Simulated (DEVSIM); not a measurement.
Device: abrupt CdTe p-n junction, at 300 K.

| layer (left to right) | material | thickness (μm) | Nd (cm⁻³) | Na (cm⁻³) | τn (s) | τp (s) |
|---|---|---|---|---|---|---|
| 1 | CdTe | 12.0 | - | 1.6e15 | 2.8e-8 | 2.8e-8 |
| 2 | CdTe | 1.60 | 4.9e14 | - | 2.8e-8 | 2.8e-8 |

Left contact: ohmic. Right contact: ohmic. Voltage is applied to the left contact. Recombination: SRH at mid-gap, radiative. Mobility is μmin + (μ − μmin)/(1 + (N/Nref)^α).

This is a model device: material constants are rounded textbook-type values typed into the input, and sizes, dopings and lifetimes were drawn at random. Values at 300 K.

| parameter | CdTe |
|---|---|
| gap (eV) | 1.5 |
| affinity (eV) | 4.28 |
| permittivity | 10.2 |
| Nc (cm⁻³) | 8e17 |
| Nv (cm⁻³) | 1.8e19 |
| μn (cm²/Vs) | 1000 |
| μp (cm²/Vs) | 80 |
| μn,min | 100 |
| μp,min | 10 |
| Nref,n | 1e17 |
| Nref,p | 1e17 |
| αn | 0.6 |
| αp | 0.6 |
| B (cm³/s) | 1e-10 |

Model (solved in DEVSIM): 1D drift-diffusion, Boltzmann statistics, complete ionisation; no tunnelling, impact ionisation, image-force lowering or self-heating.

### Question
Tabulate band edges, carrier densities and field at 1.1 V on the left contact.

### Answer
Energies count from the Fermi level of the right contact; mesh points crowd at the junctions.

| x (μm) | Ec (eV) | Ev (eV) | n (cm⁻³) | p (cm⁻³) | field (V/cm) |
|---|---|---|---|---|---|
| 0.000 | 0.159 | -1.341 | < 1e2 | 1.6e15 | 67 |
| 0.03024 | 0.159 | -1.341 | 5.8e11 | 1.6e15 | 67 |
| 0.09356 | 0.159 | -1.341 | 1.8e12 | 1.6e15 | 67 |
| 0.2412 | 0.160 | -1.339 | 4.5e12 | 1.6e15 | 67 |
| 0.7394 | 0.164 | -1.336 | 1.3e13 | 1.6e15 | 66 |
| 1.629 | 0.170 | -1.330 | 2.6e13 | 1.6e15 | 65 |
| 3.703 | 0.183 | -1.317 | 4.8e13 | 1.6e15 | 61 |
| 8.614 | 0.210 | -1.290 | 8.9e13 | 1.7e15 | 50 |
| 10.51 | 0.219 | -1.281 | 1.1e14 | 1.7e15 | 45 |
| 11.33 | 0.223 | -1.277 | 1.1e14 | 1.7e15 | 41 |
| 11.71 | 0.223 | -1.277 | 1.2e14 | 1.7e15 | -64 |
| 11.92 | 0.216 | -1.284 | 1.7e14 | 1.2e15 | -900 |
| 11.97 | 0.209 | -1.291 | 2.2e14 | 9.1e14 | -1600 |
| 12.00 | 0.204 | -1.296 | 2.7e14 | 7.4e14 | -2000 |
| 12.05 | 0.196 | -1.304 | 3.8e14 | 5.3e14 | -1400 |
| 12.14 | 0.187 | -1.313 | 5.3e14 | 3.6e14 | -640 |
| 12.33 | 0.182 | -1.318 | 6.6e14 | 2.5e14 | -89 |
| 12.75 | 0.183 | -1.317 | 6.5e14 | 1.6e14 | 76 |
| 13.31 | 0.188 | -1.312 | 5.5e14 | 5.9e13 | 110 |
| 13.47 | 0.190 | -1.310 | 5.1e14 | 2.6e13 | 110 |
| 13.56 | 0.191 | -1.309 | 5.0e14 | 9.2e12 | 120 |
| 13.60 | 0.191 | -1.309 | 4.9e14 | < 1e2 | 120 |
